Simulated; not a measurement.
# WTe2 (1×1) on PtS2 (1×1), started at parallel, shifted by (1/3,2/3) (PtS2 octahedral (1T); WTe2 trigonal-prismatic (1H), a metastable form; facing atoms over hollows or bridges; layers strained to one cell)

Values marked by level come from PBE+D3(BJ) (plane waves to 420 eV, PAW); PBE+D3(BJ) with spin-orbit coupling (plane waves to 420 eV, PAW); HSE06 (plane waves to 420 eV, PAW). Geometries and values that name no level are of the first. Values not marked SOC have no spin–orbit coupling. Its k-point mesh 9×9×1, Fermi–Dirac width 0.01 eV. HSE06 ran on meshes of its own (9×9×1); its edges and gaps are taken over the mesh and over extra points off it, mostly where PBE has its edges. A dipole correction is on.

The gap between facing atomic planes is 2.99 Å and the step of the vacuum level across the stack (top less bottom) is -0.33 eV. The in-plane strain of WTe2 against the same sheet relaxed alone comes out as +0.9 %. The interaction energy of the frozen layers is -31.7 meV/Å². The interaction energy without the D3 term at this geometry comes out as +6.0 meV/Å², the PBE gap over the mesh and listed points off it is 0.47 eV, indirect (lowest direct gap 0.72 eV) and the valence and conduction edges under the vacuum level of the lower face is 5.01 and 4.54 eV. The HSE06 gap at the same geometry is 0.79 eV and the PBE+SOC gap at the same geometry is 0.21 eV. The valence and conduction offsets, upper less lower, from the shift of the potential inside the sheets comes out as +1.37 and +0.65 eV and the pair of offsets from the separate layers' vacuum levels is +1.68 and +0.95 eV. The alignment is type II (staggered).

```yaml
crystal:
  lattice:
    - [3.54132, 0.00000, 0.00000]
    - [-1.77066, 3.06688, 0.00000]
    - [0.00000, 0.00000, 27.18000]
  atoms:
    - { symbol: S, position: [0.66667, 0.33333, 0.33242] }
    - { symbol: Pt, position: [0.00000, 0.00000, 0.37817] }
    - { symbol: S, position: [0.33333, 0.66667, 0.42381] }
    - { symbol: Te, position: [0.00000, 0.00000, 0.53397] }
    - { symbol: W, position: [0.66667, 0.33333, 0.60048] }
    - { symbol: Te, position: [0.00000, 0.00000, 0.66714] }
```
